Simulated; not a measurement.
Start of a relaxation of bcc W (0 0 1) on zinc-blende CuI (0 0 1) (film strained to the substrate, started from cuts of the bulks and a machine-learned relaxation; slabs Cu5I6 and W12, which can lie off the formulas), prepared with a machine-learned potential:…

```
CELL_PARAMETERS angstrom
      4.29921     0.00000    -0.04699
      0.00000     4.29921    -0.00348
      0.40394     2.12619    28.56737
ATOMIC_POSITIONS crystal
  Cu 0.95288 0.88011 0.20692
  Cu 0.41942 0.39418 0.10235
  Cu 0.92649 0.78619 0.41558
  Cu 0.44365 0.34034 0.31127
  Cu 0.40778 0.20600 0.52060
  I  0.91770 0.40166 0.15262
  I  0.38771 0.92397 0.04713
  I  0.94165 0.30914 0.36405
  I  0.44831 0.86453 0.25852
  I  0.90752 0.16440 0.57598
  I  0.42483 0.73096 0.47013
  W  0.63912 0.82431 0.72100
  W  0.14221 0.32661 0.72114
  W  0.64633 0.35015 0.66400
  W  0.13819 0.85752 0.66370
  W  0.63423 0.77079 0.84078
  W  0.13566 0.27069 0.84077
  W  0.63840 0.29695 0.78266
  W  0.13701 0.79749 0.78271
  W  0.62497 0.72015 0.95931
  W  0.13178 0.21289 0.95964
  W  0.63119 0.24531 0.90219
  W  0.12875 0.74299 0.90231
```

Level of theory: PBE (plane waves to 420 eV, PAW). Spin–orbit coupling is left out; the runs are not spin-polarised. Its k-point mesh 7×7×1, Fermi–Dirac width 0.05 eV.

Held fixed: cell quantities a, b, gamma; free forces relaxed under 0.04 eV/Å.

Q: What does it relax into, and how much energy is released?

A: The energy falls by 0.629 eV, and the end has space group P1.

```
CELL_PARAMETERS angstrom
      4.29914     0.00000    -0.05329
      0.00003     4.29921    -0.00060
      0.36306     2.14536    28.66285
ATOMIC_POSITIONS crystal
  Cu 0.90683 0.85568 0.20556
  Cu 0.40884 0.40707 0.09992
  Cu 0.90672 0.74975 0.41746
  Cu 0.40724 0.30306 0.31151
  Cu 0.40604 0.19824 0.52311
  I  0.90684 0.38176 0.15253
  I  0.40358 0.93398 0.04631
  I  0.90694 0.27615 0.36451
  I  0.40686 0.82936 0.25852
  I  0.90573 0.16762 0.57673
  I  0.40637 0.72303 0.47052
  W  0.64737 0.84184 0.72436
  W  0.15852 0.34324 0.72434
  W  0.69940 0.36097 0.66844
  W  0.10707 0.88076 0.66840
  W  0.65267 0.78609 0.84048
  W  0.15262 0.28345 0.84050
  W  0.65386 0.31331 0.78263
  W  0.15179 0.81379 0.78263
  W  0.63908 0.77189 0.95465
  W  0.16644 0.18466 0.95464
  W  0.65376 0.26092 0.89882
  W  0.15122 0.75068 0.89880
```
